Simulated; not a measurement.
A periodic model of amorphous titania (Ti24O48):

```
CELL_PARAMETERS angstrom
      9.83280     0.00000     0.00000
      0.00000     9.83280     0.00000
      0.00000     0.00000     9.83280
ATOMIC_POSITIONS crystal
  Ti 0.57647 0.10752 0.41704
  Ti 0.38001 0.33396 0.34195
  Ti 0.18413 0.55148 0.40137
  Ti 0.97374 0.35310 0.58388
  Ti 0.80783 0.14432 0.16157
  Ti 0.03537 0.85787 0.30320
  Ti 0.93774 0.08082 0.79603
  Ti 0.22298 0.00287 0.76962
  Ti 0.69923 0.75218 0.35333
  Ti 0.17062 0.76821 0.02474
  Ti 0.37854 0.85014 0.48718
  Ti 0.00840 0.50545 0.87203
  Ti 0.06819 0.20842 0.04957
  Ti 0.78138 0.75187 0.73899
  Ti 0.83271 0.00066 0.53562
  Ti 0.53729 0.13685 0.76532
  Ti 0.70964 0.42260 0.33530
  Ti 0.62736 0.46185 0.83508
  Ti 0.58166 0.89947 0.02923
  Ti 0.29337 0.01814 0.20646
  Ti 0.81316 0.66206 0.06842
  Ti 0.48785 0.58368 0.57737
  Ti 0.27899 0.35757 0.69318
  Ti 0.46404 0.59303 0.12336
  O  0.11252 0.13917 0.86985
  O  0.76616 0.80542 0.52256
  O  0.21782 0.40765 0.28602
  O  0.78422 0.51992 0.96072
  O  0.91088 0.40116 0.75007
  O  0.32229 0.97520 0.61363
  O  0.23703 0.91145 0.35728
  O  0.78087 0.58061 0.24356
  O  0.07919 0.68434 0.31763
  O  0.33616 0.66507 0.44223
  O  0.59276 0.73054 0.15429
  O  0.11636 0.91376 0.13114
  O  0.46320 0.45195 0.71852
  O  0.66268 0.02084 0.12659
  O  0.17988 0.47705 0.80083
  O  0.03554 0.38491 0.01470
  O  0.61757 0.58983 0.43240
  O  0.06713 0.51078 0.53276
  O  0.60418 0.07992 0.59526
  O  0.98613 0.95517 0.45568
  O  0.14557 0.26712 0.60327
  O  0.64115 0.27343 0.83176
  O  0.53696 0.89363 0.38994
  O  0.72963 0.78654 0.93863
  O  0.67114 0.59269 0.70442
  O  0.40434 0.92229 0.10309
  O  0.39788 0.14018 0.32804
  O  0.84355 0.37492 0.44596
  O  0.88133 0.13046 0.97924
  O  0.24051 0.16836 0.11075
  O  0.89470 0.16268 0.63060
  O  0.75502 0.07934 0.37156
  O  0.29090 0.65403 0.10495
  O  0.93481 0.67602 0.76165
  O  0.48737 0.44534 0.23331
  O  0.34321 0.42408 0.50915
  O  0.53647 0.98934 0.86881
  O  0.05866 0.95456 0.71645
  O  0.24295 0.84855 0.87840
  O  0.98310 0.15577 0.21535
  O  0.51104 0.53040 0.96257
  O  0.35841 0.19557 0.76685
  O  0.00490 0.66949 0.01348
  O  0.57289 0.29752 0.42364
  O  0.73349 0.30714 0.18671
  O  0.84824 0.82388 0.24678
  O  0.80720 0.94930 0.73527
  O  0.46625 0.75112 0.63582
```

Methods: PBE, scalar-relativistic without spin-orbit coupling; r2SCAN, scalar-relativistic without spin-orbit coupling; HSE06, scalar-relativistic without spin-orbit coupling. Neutral PBE cell, which sets geometry, pressure and energy: sampling: a 2×2×2 Γ-centred mesh; Fermi-Dirac width 0.02 eV; no spin polarisation. Exact exchange is cut at the faces of this 10 Å cell, which leaves hybrid gaps a finite-size error.

Preparation: random packing, a CHGNet melt and quench, and a DFT relaxation. O atoms were pushed apart under 1.9 Å during the dynamics, to hinder bonds among them. The hot cell started wider than the set density and was brought back towards it in steps. It is the lowest in DFT energy of 2 quenches. It is a model cell: composition and starting density were chosen by hand, and all elements were melted together. No dispersion term was used. A short ab initio anneal came between quench and relaxation. Its density started from a set value of 3.35 and ended at 3.35 g/cm³. The simulated quench (nominally 240 K/ps over its main leg) is rapid and tends to freeze in more defects than a deposited or slowly cooled glass has. Values belong to this one cell and scatter from quench to quench. The volume was held where the preparation left it.

Give the pressure, the energy against reference phases and the spacing of the highest filled and lowest empty levels.


* **Pressure on a 2×2×2 Γ-centred mesh**: 0.56 GPa
* **Largest force and stress component on that mesh (the relaxation ran on the zone centre alone)**: 0.05 eV/Å and 0.8 GPa
* **Energy relative to anatase TiO2 (lowest mix at this level among the phases computed, not always the ambient ones)**: 14.1 kJ/mol of atoms
* **Gap on a 2×2×2 Γ-centred mesh (PBE)**: 2.69 eV
* **Gap at the zone centre (PBE)**: 2.75 eV
* **Gap at the zone centre (r2SCAN)**: 3.09 eV
* **Gap at the zone centre (HSE06)**: 4.26 eV
* **Distance between the nearest levels spread over more than a fifth of the atoms or a third of the atoms of their main element (six at least) (PBE, zone centre)**: 2.75 eV

At PBE and the zone centre, how localised are the states just below and above the Fermi level (participation number: the atoms over which a state spreads)?

The highest filled state is spread over 30.4 atoms' worth, largest on O62, with weights by element (charge in smoothed Voronoi cells) O 0.95, Ti 0.05. The lowest empty state is spread over 17.0 atoms' worth, largest on Ti9, with weights by element (charge in smoothed Voronoi cells) Ti 0.81, O 0.19.

Cut-offs for bonds: Ti-Ti 3.12 Å, Ti-O 2.58 Å, O-O 1.58 Å. Two cations that share two anions don't count as bonded, nor two that share one unless they lie closer than Ti-Ti 3.04 Å.
